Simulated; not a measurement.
# A computed series for MoSi2: response to strain

Start from MoSi2 (space group P6_222, No. 180; a cell from a computed database, its experimental status unchecked).

```
CELL_PARAMETERS angstrom
      4.61336     0.00000     0.00000
     -2.30668     3.99529     0.00000
      0.00000     0.00000     6.60940
ATOMIC_POSITIONS crystal
  Si 0.16397 0.83603 0.83333
  Si 0.32795 0.16397 0.16667
  Si 0.16397 0.32795 0.50000
  Si 0.83603 0.16397 0.83333
  Si 0.67205 0.83603 0.16667
  Si 0.83603 0.67205 0.50000
  Mo 0.50000 0.00000 0.50000
  Mo 0.50000 0.50000 0.83333
  Mo 0.00000 0.50000 0.16667
```

Cartesian axes are those of the cell as printed.

Strains are applied to the cell and any free atomic positions relax; under stress the whole cell relaxes.

All numbers come from PBE (PAW; 420 eV plane waves; without spin-orbit coupling), earlier PAW set.

Notes on the quantities. energy relative to the base: free energy F.

```tsv
variant	energy relative to the base	volume per atom	band gap
base	0 meV/atom	13.54 Å³	0.06 eV
isotropic strain −4.51 %	?	11.79 Å³	zero
isotropic strain +1.19 %	?	14.02 Å³	0.07 eV
uniaxial strain ε_yy = −1.26 %	+2.8 meV/atom	13.37 Å³	0.06 eV
uniaxial stress, 1 GPa tension along z	+0.1 meV/atom	13.55 Å³	0.06 eV
uniaxial stress, 5 GPa compression along z	+2.8 meV/atom	?	zero
uniaxial stress, 1 GPa tension along x	+0.1 meV/atom	13.56 Å³	0.06 eV
uniaxial stress, 1 GPa compression along z	+0.1 meV/atom	13.52 Å³	0.05 eV
tensor shear ε_xy = −0.40 %	+0.4 meV/atom	13.54 Å³	0.05 eV
```

Task: Some entries are withheld; estimate them.

Result: 
- isotropic strain −4.51 %, energy relative to the base: +188 meV/atom
- isotropic strain +1.19 %, energy relative to the base: +11 meV/atom
- uniaxial stress, 5 GPa compression along z, volume per atom: 13.45 Å³

A case with no gap was solved on a k-mesh chosen for an insulator, which is coarse for it. Stability under load was not tested beyond the relaxation. All final runs are without spin polarisation. Gaps under 0.05 eV, about the width of the smearing, are given as zero. The zero or small gap of MoSi2 can change with the level of theory.
